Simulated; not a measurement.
Start from TaN in the rock salt structure (space group Fm-3m, No. 225; a = 4.417 Å). Axes: x, y, z lie along the cube axes.

Calculations: unnamed code, PBE, PAW, cutoff 420 eV, without spin-orbit coupling.

Before the change:

| Quantity | Result |
|---|---|
| Pressure | 0.0 GPa |
| Shortest interatomic distance | 2.209 Å |

Now apply this change: compressive biaxial strain of 1.08 % in the plane normal to [001], as in epitaxy on a mismatched substrate; the out-of-plane cell vector and the atoms relax.

Q: What happens to the pressure, energy relative to the base and shortest interatomic distance?

A: The pressure (mean of the normal stresses, compression positive) goes from zero to 6.1 GPa; the energy rises by 6.5 meV/atom; the shortest interatomic distance falls by 0.024 Å (2.209 Å → 2.185 Å).

Without a gap, meshes like the base's 18×18×18 leave anisotropic stresses uncertain by several tenths of a GPa, and small strain energies with them. No phonon test of stability was made. All final runs are without spin polarisation. This is not the structure that TaN has at room temperature and ambient pressure.
